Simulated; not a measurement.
**B, response to strain and stress**

The parent structure is a hypothetical zero-pressure form of B with four atoms per primitive cell, without the B₁₂ icosahedra of boron's ambient phases (space group Cmce, No. 64; a = 2.9379 Å, b = 5.3244 Å, c = 3.2639 Å). Axes: x, y, z lie along a, b, c of the conventional cell.

Atoms relax in every strained cell; under biaxial strain the out-of-plane vector relaxes, under stress the whole cell.

Levels (PAW): PBE (420 eV, scalar-relativistic without spin-orbit coupling); PBEsol (420 eV, without spin-orbit coupling).

The base cell above is that of PBE; each level relaxes its own structures.

| case | pressure, PBE | pressure, PBEsol |
|---|---|---|
| biaxial strain +1.82 %, plane normal [001] | -8.3 GPa | -8.5 GPa |
| isotropic strain −5.92 % | 66.4 GPa | 68.1 GPa |
| isotropic strain −2.16 % | 19.3 GPa | 19.8 GPa |
| isotropic strain −0.91 % | 7.6 GPa | 7.8 GPa |
| isotropic strain +3.60 % | -23.1 GPa | ___ |
| isotropic strain +4.48 % | -27.3 GPa | ___ |
| uniaxial strain ε_xx = +1.34 % | -3.4 GPa | -3.5 GPa |
| uniaxial strain ε_xx = +2.44 % | -5.9 GPa | -6.0 GPa |
| uniaxial strain ε_zz = −1.02 % | 2.7 GPa | ___ |
| strain tensor (xx, yy, zz, yz, xz, xy) = (+1.41, +1.71, +0.23, +1.15, −2.08, +0.21) % | -7.7 GPa | ___ |
| tensor shear ε_xz = +0.62 % | 0.0 GPa | ___ |
| strain tensor (xx, yy, zz, yz, xz, xy) = (+0.94, −1.08, −0.70, −0.30, −0.04, +0.50) % | 2.5 GPa | ___ |

Task: What belongs in the blanks?

Result: 
- isotropic strain +3.60 %, pressure, PBEsol: -23.7 GPa
- isotropic strain +4.48 %, pressure, PBEsol: -28.1 GPa
- uniaxial strain ε_zz = −1.02 %, pressure, PBEsol: 2.7 GPa
- strain tensor (xx, yy, zz, yz, xz, xy) = (+1.41, +1.71, +0.23, +1.15, −2.08, +0.21) %, pressure, PBEsol: -7.9 GPa
- tensor shear ε_xz = +0.62 %, pressure, PBEsol: 0.0 GPa
- strain tensor (xx, yy, zz, yz, xz, xy) = (+0.94, −1.08, −0.70, −0.30, −0.04, +0.50) %, pressure, PBEsol: 2.5 GPa

The two levels differ by at most 1.7 GPa. They put the cases in the same order.

For a metal this mesh is rough: anisotropic stresses are uncertain by several tenths of a GPa, and small strain energies follow. Each relaxation kept the symmetry of its starting cell; stability was not tested. The cell may lie outside the range where this phase exists.
